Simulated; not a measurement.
**TiAl (1 0 1) on monoclinic HfO2 (1 0 0) (film strained to the substrate, started from cuts of the bulks and a machine-learned relaxation; slabs O20Hf8 and Ti8Al8, which can lie off the formulas)**

A periodic stack without vacuum, TiAl (1 0 1) on monoclinic HfO2 (1 0 0) (film strained to the substrate, started from cuts of the bulks and a machine-learned relaxation; slabs O20Hf8 and Ti8Al8, which can lie off the formulas): substrate slab O20Hf8, film Ti8Al8, surface cells [[0, 1], [-1, 0]] and [[2, 0], [0, 1]], film strained by -5.3 and +5.2 %, outermost planes O/O and AlTi/AlTi as cut, which need not be the usual terminations and can put a slab off its formula.

The start was prepared with a machine-learned potential, and the result is one local minimum, with the in-plane cell held and forces under 0.04 eV/Å; the film can end far from its bulk form.

Level of theory: PBE (plane waves to 420 eV, PAW). Spin–orbit coupling is left out; the runs are not spin-polarised; PBE gaps are too small against experiment. Its k-point mesh 5×5×1, Fermi–Dirac width 0.05 eV.

* **interface area**: 27.9 Å²
* **period**: 20.20 Å
* **heights between the nearest atoms of the two slabs at the two interfaces**: 1.08 and 0.98 Å
* **O–Ti contacts across the interfaces within 1.22 times the sum of covalent radii**: 10, mean 2.12 Å
* **Al–O contacts across the interfaces within 1.22 times the sum of covalent radii**: 7, mean 1.89 Å
* **Hf–Ti contacts across the interfaces within 1.22 times the sum of covalent radii**: 6, mean 3.50 Å
* **Al–Hf contacts across the interfaces within 1.22 times the sum of covalent radii**: 3, mean 3.34 Å

```
CELL_PARAMETERS angstrom
      5.35205     0.00059    -0.07648
     -0.00059     5.21288     0.05646
     -2.53995    -0.16293    20.24086
ATOMIC_POSITIONS crystal
  O  0.47278 0.87979 0.05898
  O  0.86670 0.15876 0.01966
  O  0.38220 0.39402 0.03056
  O  0.96980 0.70267 0.05847
  Hf 0.32717 0.58916 0.11180
  Hf 0.89215 0.49841 0.22450
  Hf 0.39143 0.08597 0.22455
  Hf 0.82359 0.99925 0.11212
  O  0.43647 0.87045 0.31195
  O  0.74503 0.21408 0.27914
  O  0.24477 0.37000 0.27814
  O  0.93649 0.71120 0.31216
  O  0.59417 0.29765 0.15789
  O  0.62188 0.78311 0.18181
  O  0.11909 0.80482 0.18221
  O  0.09023 0.28799 0.15560
  Hf 0.28813 0.58400 0.36366
  Hf 0.85331 0.49546 0.47635
  Hf 0.35348 0.08247 0.47654
  Hf 0.78820 0.99684 0.36364
  O  0.40611 0.87197 0.56529
  O  0.64463 0.28394 0.53699
  O  0.14338 0.29077 0.53693
  O  0.90588 0.70506 0.56482
  O  0.55702 0.29680 0.40856
  O  0.59093 0.78859 0.43482
  O  0.09161 0.79028 0.43487
  O  0.05796 0.28294 0.40850
  Ti 0.93747 0.33026 0.61899
  Ti 0.43746 0.26088 0.62101
  Al 0.69041 0.79787 0.62563
  Al 0.18720 0.79572 0.62578
  Ti 0.99465 0.99462 0.73264
  Ti 0.49796 0.00218 0.74038
  Al 0.74595 0.49079 0.73405
  Al 0.24796 0.49171 0.73422
  Ti 0.06264 0.69383 0.85530
  Ti 0.56308 0.68658 0.85260
  Al 0.80674 0.18455 0.84814
  Al 0.30512 0.18629 0.84946
  Ti 0.10787 0.33339 0.95991
  Ti 0.60679 0.36708 0.96010
  Al 0.88391 0.84043 0.97117
  Al 0.37734 0.86229 0.96536
```
